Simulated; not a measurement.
## Ir with two functionals, strain tensor (xx, yy, zz, yz, xz, xy) = (−1.15, −0.75, −0.54, −0.27, −0.32, −0.91) %

The parent structure is Ir in the fcc (Cu type) structure (space group Fm-3m, No. 225; a = 3.871 Å; relaxed with 0.1 eV smearing). Axes: x, y, z lie along the cube axes.

(Cell as relaxed with PBE.)

Levels (PAW, earlier PAW set): PBE (420 eV, scalar-relativistic without spin-orbit coupling); r2SCAN (500 eV, no SOC).

Each level relaxes its own structure.

| base | PBE | r2SCAN |
|---|---|---|
| volume per atom | 14.50 Å³ | 14.22 Å³ |
| lattice parameter a | 3.871 Å | 3.846 Å |
| band gap | zero | zero |

It is then changed as follows: strain tensor (xx, yy, zz, yz, xz, xy) = (−1.15, −0.75, −0.54, −0.27, −0.32, −0.91) %; the atoms relax in the strained cell.

```csv
quantity,PBE,r2SCAN
energy relative to the base (free energy F),+15 meV/atom,(withheld)
"stress (xx, yy, zz, yz, xz, xy; compression positive)","(10.6, 9.1, 8.1, 1.5, 1.8, 5.2) GPa",(withheld)
shortest interatomic distance,2.687 Å,(withheld)
```

Question: Given the PBE results, estimate those of r2SCAN.

Answer: 
- energy relative to the base (free energy F), r2SCAN: +16 meV/atom
- stress (xx, yy, zz, yz, xz, xy; compression positive), r2SCAN: (11.5, 9.9, 8.8, 1.6, 2.0, 5.7) GPa
- shortest interatomic distance, r2SCAN: 2.669 Å

PBE's energy relative to the base lies 1.0 meV/atom below r2SCAN's; PBE's shortest interatomic distance lies 0.018 Å above r2SCAN's (0.7 %). Neither level is exact; r2SCAN is the comparison here, not a measurement.

Stability against distortions was not tested. All final runs are without spin polarisation.
